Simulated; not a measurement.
The reference is HgTe in the zinc blende structure (space group F-43m, No. 216; a = 6.510 Å).

One thing is altered: full substitution Hg → Zn; the structure is relaxed again.

Levels (PAW): PBEsol (420 eV, no spin-orbit coupling); PBEsol+SOC (420 eV, noncollinear with spin-orbit coupling).

The geometry is relaxed with PBEsol.

| Item | Value |
|---|---|
| PBEsol electron mass | 0.083 mₑ (at Γ) |
| PBEsol band gap | 1.24 eV |
| PBEsol valence-band top at Γ | 0.00, 0.00, 0.00 eV |

Question: Predict the electron mass, band gap and valence-band top at Γ from PBEsol+SOC.

Answer: The electron mass becomes 0.076 mₑ (at Γ) (PBEsol: 0.083 mₑ (at Γ)); the band gap falls by 0.28 eV (1.24 eV → 0.96 eV); the valence-band top at Γ (three highest Kramers pairs, from the VBM) becomes 0.00, 0.00, -0.90 eV (PBEsol: 0.00, 0.00, 0.00 eV). The threefold valence maximum splits by Δso ≈ 0.90 eV.

Single points use the geometry relaxed with PBEsol. Differences between runs with and without spin-orbit coupling are approximate. Spin-orbit coupling, missing from the scalar runs, can matter with Te. Effective masses come from finite differences of ±0.01 Å⁻¹. No phonon test of stability was made. The runs without spin-orbit coupling are not spin-polarised. The zero or small gap of HgTe can change with the level of theory.
